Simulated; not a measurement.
A structure of wurtzite AlN (0 0 1) on wurtzite GaN (0 0 1) (film strained to the substrate, started from cuts of the bulks and a machine-learned relaxation; slabs Ga6N6 and Al6N6, which can lie off the formulas) off equilibrium:

```xyz
24
Lattice="3.2185 0.0000 0.0582 1.6092 2.7873 0.1183 0.9498 1.6658 30.3841" Properties=species:S:1:pos:R:3 pbc="T T T"
Ga     3.7130     2.0986     1.7010
Ga     2.0245     1.1564     4.2387
N      3.6470     2.1007     3.6762
N      2.1201     1.1800     1.0133
Ga     3.5537     2.0221     6.8997
Ga     1.8817     0.9753     9.4415
N      3.5037     1.9312     8.8646
N      1.9585     1.1120     6.2067
Ga     3.4535     1.7543    12.1014
Ga     1.8207     0.6544    14.6418
N      3.4384     1.6137    14.0583
N      1.8562     0.8560    11.3993
Al     1.8098     2.3551    17.2237
Al     3.3846     3.1363    19.7261
N      1.7856     2.2282    19.1161
N      3.4275     3.3059    16.7344
Al     1.7328     2.0825    22.1023
Al     3.2872     2.9146    24.6039
N      1.6897     2.0035    23.9963
N      3.3504     3.0315    21.6156
Al     1.6091     1.9134    26.9869
Al     3.1487     2.8247    29.4869
N      1.5523     1.9049    28.8796
N      3.2310     2.8596    26.4971
```

The numbers are results of PBE (plane waves to 420 eV, PAW), not measurements. Spin–orbit coupling is left out; the runs are not spin-polarised. Its k-point mesh 8×8×1, Fermi–Dirac width 0.05 eV.

Question: What forces act on the atoms (eV/Å, in the order given), and what is the pressure?

Answer: 
```tsv
atom	Fx	Fy	Fz
Ga1	0.003	-0.038	0.132
Ga2	0.003	-0.054	-0.039
N3	0.004	-0.046	-0.041
N4	0.028	-0.030	-0.162
Ga5	0.019	-0.057	-0.191
Ga6	0.042	0.007	-0.281
N7	0.005	-0.066	0.207
N8	0.014	-0.039	0.175
Ga9	0.030	0.031	-0.358
Ga10	0.014	0.041	-0.308
N11	0.002	-0.035	0.277
N12	-0.005	-0.070	0.355
Al13	0.006	-0.080	0.087
Al14	-0.007	-0.016	-0.009
N15	-0.021	0.080	-0.028
N16	-0.033	0.040	0.018
Al17	-0.035	0.017	0.118
Al18	-0.027	0.033	0.057
N19	-0.009	0.037	-0.072
N20	0.007	0.055	-0.061
Al21	-0.001	0.100	0.040
Al22	-0.042	0.031	0.118
N23	0.008	0.031	0.026
N24	-0.004	0.030	-0.063
```

Pressure: -2.25 GPa.
